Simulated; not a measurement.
# rock-salt TaN (1 1 0) on monoclinic HfO2 (0 1 0) (film strained to the substrate, faces as cut)

A periodic stack without vacuum, rock-salt TaN (1 1 0) on monoclinic HfO2 (0 1 0) (film strained to the substrate, faces as cut): substrate slab Hf24O44, film N24Ta24, surface cells [[0, -1], [2, -1]] and [[1, 1], [0, 4]], film strained by -1.1 and -0.2 %, faces O/O and NTa/NTa as cut (like faces can put a slab off its formula).

The start was prepared with a machine-learned potential, and the result is one local minimum, with the in-plane cell held and forces under 0.04 eV/Å; the film can end far from its bulk form.

Computed with PBE (plane waves to 420 eV, PAW). Spin–orbit coupling is left out; the runs are not spin-polarised; PBE gaps are too small against experiment. Its k-point mesh 6×3×1, Fermi–Dirac width 0.05 eV.

* **interface area**: 54.5 Å²
* **period**: 25.73 Å
* **gaps between the outermost planes at the two interfaces**: 0.91 and 1.71 Å
* **Hf–Ta contacts across the interfaces within 1.22 times the sum of covalent radii**: 26, mean 3.50 Å
* **Hf–N contacts across the interfaces within 1.22 times the sum of covalent radii**: 6, mean 2.47 Å
* **O–Ta contacts across the interfaces within 1.22 times the sum of covalent radii**: 4, mean 2.07 Å

```xyz
116
Lattice="5.3522 0.0006 -0.0568 7.0848 10.1769 0.0590 2.0249 0.7768 25.7201" Properties=species:S:1:pos:R:3 pbc="T T T"
Hf     4.2055     3.9991     1.8226
Hf    10.6510     9.2088     1.8414
Hf     1.8788     1.6584     1.6639
Hf     7.9751     6.8745     1.5195
Hf     4.4062     1.7282     4.4614
Hf     5.2790     6.8328     4.4869
Hf     6.9309     4.0631     4.0267
Hf     7.8868     9.0938     4.0717
O      5.1441     5.0622     3.4979
O     11.4007    10.0515     3.6187
O      0.9480     0.7411     4.9907
O      7.0919     5.8041     5.0757
O      3.6747     0.9073     1.3631
O      4.4659     5.8806     1.0821
O      7.7558     5.0723     2.3562
O      8.5553     9.9182     2.2329
O      5.7190     2.6998     2.7318
O      6.6415     7.7304     2.9234
O      3.0459     2.7437     3.1235
O      9.3136     7.7083     2.9444
Hf     4.3626     3.9897     7.0894
Hf    10.6291     9.0787     7.0916
Hf     1.7677     1.7371     6.6468
Hf     8.0086     6.8066     6.6525
Hf     4.4157     1.6554     9.6884
Hf     5.3678     6.7579     9.7253
Hf     7.0530     3.9798     9.2366
Hf     7.9637     9.0561     9.2762
O      5.3055     5.0386     8.6092
O     11.5585    10.1053     8.5930
O      6.1500     0.5688    10.3720
O      7.1403     5.7160    10.3475
O      3.5832     0.7180     6.0246
O      4.4199     5.7878     6.0607
O      7.9670     5.0417     7.7049
O      8.8569    10.1340     7.7730
O      5.6416     3.1179     5.5450
O      6.5719     8.2093     5.6683
O      5.8184     2.5822     8.0522
O      6.7330     7.6692     8.1783
O      3.1334     2.5860     8.2443
O      9.4030     7.6801     8.2082
O      2.9569     3.1560     5.5805
O      9.2280     8.2296     5.5049
Hf     4.4413     3.9752    12.3104
Hf    10.6908     8.9153    12.3091
Hf     7.1278     1.6569    11.7676
Hf     8.0688     6.8002    11.9201
Hf     3.8019     0.9877    14.5989
Hf    11.0165     6.7306    15.1325
Hf     7.0416     3.9254    14.2224
Hf     8.1294     9.0638    14.6741
O      5.3737     5.0453    13.9013
O     11.9592    10.0584    13.3485
O      5.7136     0.9288    15.2065
O      7.6477     5.4210    15.5773
O      3.4416     0.5452    11.0889
O      9.8450     5.7512    11.2117
O      8.0816     5.0364    12.8891
O      9.2879    10.2992    13.3650
O      5.6477     3.0826    10.6810
O      6.6061     8.1220    10.8918
O      5.8787     2.6528    13.1124
O      6.8370     7.5822    13.5226
O      3.1610     2.6100    13.4670
O      9.4427     7.6987    13.4881
O      2.9889     3.0626    10.7979
O      9.2621     8.1837    10.7547
N      5.2130     5.4521    16.9744
N      6.9584     7.9647    16.5315
N      8.8693    10.4347    17.2806
N      3.5970     2.7188    16.7466
N      6.2507     2.8009    18.6368
N      7.9990     5.3562    18.6323
N      9.7335     7.8856    18.5895
N     11.6012    10.4127    18.6506
N      3.5261     2.9370    20.0991
N      5.2510     5.4160    19.9845
N      7.0099     7.9500    20.1041
N      8.7537    10.4108    20.0580
N     11.7234    10.3561    21.8401
N      6.3798     2.6344    21.7354
N      8.2396     5.3031    21.7827
N      9.9775     7.7714    21.7686
N      8.9384    10.4049    23.2047
N      3.6393     2.7328    23.1873
N      5.4244     5.3932    23.2276
N      7.1148     7.8252    23.1990
N      9.9532     7.8199    25.0725
N     11.6629    10.3245    24.7961
N      6.4326     2.8381    24.9165
N      8.1262     5.2742    24.6929
Ta     4.4353     4.0336    18.3800
Ta     6.1993     6.6950    18.3911
Ta     7.8473     8.9975    18.3569
Ta     2.7781     1.5412    18.5141
Ta     7.3133     3.9058    17.1137
Ta     8.6098     6.6564    17.0106
Ta    10.5589     9.1726    17.0417
Ta     5.3584     1.5366    17.0713
Ta     2.8101     1.4306    21.5409
Ta     4.6122     3.9711    21.6126
Ta     6.3550     6.4719    21.5720
Ta     8.1269     9.0458    21.6592
Ta     5.3112     1.5719    20.1949
Ta     7.0563     4.1425    20.2529
Ta     8.8391     6.7011    20.2391
Ta    10.5954     9.2214    20.2819
Ta     8.2564     9.0216    24.7290
Ta     2.6667     1.6166    24.7010
Ta     4.7247     3.9551    24.7419
Ta     6.3323     6.5810    24.8263
Ta    10.7235     9.1126    23.4346
Ta     5.4688     1.5149    23.4641
Ta     7.2194     4.0507    23.2893
Ta     9.0003     6.6589    23.4423
```
